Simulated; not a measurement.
Start from Sn in the diamond structure (space group Fd-3m, No. 227; a = 6.568 Å).

All numbers come from plane-wave PAW DFT at the r2SCAN level (unnamed code 500 eV), scalar-relativistic without spin-orbit coupling, earlier PAW set.

Before the change:

| Item | Result |
|---|---|
| Density | 5.56 g/cm³ |
| Band gap | none (filled and empty bands touch at Γ) |

Perturbation: cell and atoms relaxed at a pressure of 30 GPa.

Task: How does this affect the density, valley order and hole mass?

Result: The density grows by 2.13 g/cm³ to 7.69 g/cm³; the valley order (the lowest conduction-band minima on the path, energy above the VBM, named in the base's zone) is a point along ⟨100⟩, about 0.8 Å⁻¹ from Γ 0.23 eV; L along ⟨111⟩ 0.87 eV; the hole mass (degenerate bands, along [100]) comes out as 0.074, 0.13, 0.13 mₑ (at Γ).

The levels and masses belong to the bands next to the band gap that the compressed cell has at this level. Spin-orbit coupling, left out here, is strong in tin: it would split the threefold valence-band top, change the hole masses and lower the conduction minima relative to the VBM. Load acts through the strain it causes; cell and atoms are relaxed under it. Masses are band curvatures over ±0.01 Å⁻¹ around the edge. Whether these cells are dynamically stable was not tested. Real tin leaves the diamond structure for denser, metallic phases far below 30 GPa; those were not computed, so the compressed cell here is hypothetical.
